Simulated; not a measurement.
Starting structure for the (111) surface of LaB6 in its 1x1 cell (cut with top plane La, bottom plane La), outermost plane spacing 0.48 Å in the ideal cut (one of several cuts of this face), with 1 La a cell over the bulk's ratio.

```xyz
29
Lattice="5.8762 0.0000 0.0000 -2.9381 5.0889 0.0000 0.0000 0.0000 26.0000" Properties=species:S:1:pos:R:3 pbc="T T T"
La     0.0000     3.3926     8.2021
B      4.9942     0.5092     8.6814
B      2.9381     4.0705     8.6814
B      0.8820     0.5092     8.6814
B      2.0561     4.5797    10.1217
B      0.0000     1.0184    10.1217
B     -2.0561     4.5797    10.1217
La     2.9381     1.6963    10.6011
B     -0.8820     3.9018    11.0804
B      0.0000     2.3742    11.0804
B      0.8820     3.9018    11.0804
B     -0.8820     2.8834    12.5207
B      0.0000     4.4111    12.5207
B      0.8820     2.8834    12.5207
La     0.0000     0.0000    13.0000
B      2.0561     2.2055    13.4793
B      2.9381     0.6779    13.4793
B      3.8201     2.2055    13.4793
B      2.0561     1.1871    14.9196
B      2.9381     2.7148    14.9196
B      3.8201     1.1871    14.9196
La     0.0000     3.3926    15.3989
B      4.9942     0.5092    15.8783
B      2.9381     4.0705    15.8783
B      0.8820     0.5092    15.8783
B      2.0561     4.5797    17.3186
B      0.0000     1.0184    17.3186
B     -2.0561     4.5797    17.3186
La     2.9381     1.6963    17.7979
```

These are PBE (plane waves to 420 eV, PAW) values and carry that method's errors.

Slab: 29 atoms, B24La5, 9.6 Å thick at the start (thin: gaps and levels are the slab's own); k 8x8x1, smearing 0.1 eV, dipole-corrected; all atoms relaxed; symmetry of the start imposed; no spin, no spin-orbit, no U.

Question: Which atoms move most when this structure relaxes, how far, and what energy is gained?

Answer: the energy falls by 0.55 eV. Moves over a fifth of the largest (Å, atoms counted from 1):

| atom | Δx | Δy | Δz |
|---|---|---|---|
| La8 | 0.00 | 0.00 | -0.23 |
| La22 | 0.00 | 0.00 | 0.23 |
| La1 | 0.00 | 0.00 | 0.19 |
| La29 | 0.00 | 0.00 | -0.19 |

Path of the relaxation:

```tsv
step	E − E_final (eV)	largest force component (eV/Å)
1	0.549	1.353
2	0.031	0.299
3	0.013	0.229
4	0.001	0.042
5	0.000	0.016
```
